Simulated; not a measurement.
Li2S: energy against strain

Li2S (antifluorite, Fm-3m, 15.069 Å³/atom at rest, cube axes along x, y and z) under a strain ε along a cube axis (axis z), the other axes held. PBEsol in a plane-wave DFT program (PAW, default set), 420 eV, 10×10×10 Γ-centred mesh, Fermi-Dirac smearing 0.05 eV; ions are relaxed within the symmetry of each cell.

Here s stands for strain and y for E less E0.

```
strain (%)  E less E0 (meV/atom)
----------  --------------------
-1.50                       0.92
-1.00                       0.41
-0.50                       0.10
0.00                        0.00
0.50                        0.10
1.00                        0.40
1.50                        0.89
3.00                           ?
```

Question: Fit y against s with a parabola, and predict the withheld value at s = 3.00.

Answer: Least squares gives y = 0.000 - 0.0079·s + 0.4024·s². Residuals (row less fit): 0.003, 0.000, -0.005, 0.000, 0.003, 0.006, -0.004; standard error 0.005 (degrees of freedom: 4). Twice the quadratic coefficient over the volume, 2 × 0.4024 meV × 10⁴ × 0.1602 / 15.069 Å³, is the elastic constant C11 = 86 ± 0.4 GPa. At the withheld row, y = 0.000 - 0.0079 × 3.0 + 0.4024 × 3.0² = 3.598 meV/atom. The calculation gives 3.53 meV/atom, 0.068 meV/atom below the prediction (1.9 % of the range of y in the table). The row lies outside the fitted rows, so this is an extrapolation. The fitted rows scatter only by rounding.

One order more, fitted to all 13 runs of the series, follows each within 0.01, so the miss is the next term of a smooth law. Rows are the converged runs of the series near zero and its far end; series whose fitted rows scatter by over a few per cent of the range, as at a crossing or softening among them, aren't shown in this form. Most that stay on the fit to the last digits aren't either.
